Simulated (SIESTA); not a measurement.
Band structure of Hf (P1, 4 atoms in the cell).

```yaml
crystal:
  lattice:
    - [3.18216, 0.00000, 0.00000]
    - [-1.59108, 2.75583, 0.00000]
    - [0.00000, 0.00000, 10.23863]
  atoms:
    - { symbol: Hf, position: [0.01086, 0.00231, 0.99253] }
    - { symbol: Hf, position: [0.00081, 0.00242, 0.49747] }
    - { symbol: Hf, position: [0.33778, 0.67022, 0.25433] }
    - { symbol: Hf, position: [0.65055, 0.32505, 0.75568] }
```

Level of theory: GGA PBE, numerical atomic orbitals TZP, PseudoDojo PBE standard norm-conserving potentials (rewritten from UPF to PSML) (SIESTA).

Settings: XC.functional = GGA; XC.authors = PBE; potentials = PseudoDojo PBE standard; PAO.BasisSize = TZP; PAO.EnergyShift = 0.005 Ry; MeshCutoff = 300 Ry; kgrid.MonkhorstPack = 7 7 2; OccupationFunction = FD; ElectronicTemperature = 0.05 eV; MaxSCFIterations = 150; SCF.Mixer.Method = Broyden; SCF.Mixer.Weight = 0.25; SCF.Mixer.History = 6; SCF.DM.Tolerance = 1.0E-05.

The starting cell was generated: these elements placed on a structure prototype, without a prior relaxation; it need not be a known phase or ordering of this composition. Its atoms were displaced at random from the sites of space group no. 194. Spin-orbit coupling is off. Values carry the incompleteness of an atom-centred basis.

Levels in eV from the Fermi level, bands 21 to 26:
```json
[
 {"point": "Γ", "21": "-0.29", "22": "0.45", "23": "0.55", "24": "0.95", "25": "0.96", "26": "1.06"},
 {"point": "M", "21": "-1.67", "22": "-1.59", "23": "-1.21", "24": "-0.26", "25": "0.05", "26": "0.91"},
 {"point": "K", "21": "-1.69", "22": "-1.66", "23": "-1.34", "24": "-1.29", "25": "-0.21", "26": "-0.02"},
 {"point": "A", "21": "-0.12", "22": "0.01", "23": "0.93", "24": "1.10", "25": "1.12", "26": "1.13"},
 {"point": "L", "21": "-1.94", "22": "-1.87", "23": "-0.29", "24": "-0.25", "25": "0.70", "26": "0.77"},
 {"point": "H", "21": "-1.57", "22": "-1.56", "23": "-1.32", "24": "-1.28", "25": "0.00", "26": "0.03"}
]
```

Bands cross the Fermi level along this path, so the cell is metallic at this level.

Higher empty bands are left out: an atom-centred basis made for the valence describes them poorly.
